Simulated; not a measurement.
We consider Mn5Ge3 (P6₃/mcm, No. 193; structure not from a measured cell), described by PBEsol (plane waves, PAW).

Numerical settings: plane-wave cutoff 500 eV, 6×6×8 k mesh (along the axes of the cell as run), Fermi–Dirac smearing 0.05 eV, spin-polarised start, scalar-relativistic PAW data made under PBE.

Computed at the level's own relaxed cell.

Q: What does this level give for the volume per atom, magnetic moment (largest site, within a sphere), equilibrium lattice constant a and lattice parameter c?

A: 
volume per atom: 12.97 Å³/atom
magnetic moment (largest site, within a sphere): 2.83 μB
equilibrium lattice constant a: 7.012 Å
lattice parameter c: 4.874 Å

The run finds no gap.

Note: the magnetic order was assumed, not searched for or taken from measurement; the relaxation could not lower the start's symmetry, so the cell can be a saddle point above a distorted one.

Moments are spin moments.

The computed numbers hold no vibrational or temperature effects.

The program is a quantum-chemistry and plane-wave code.
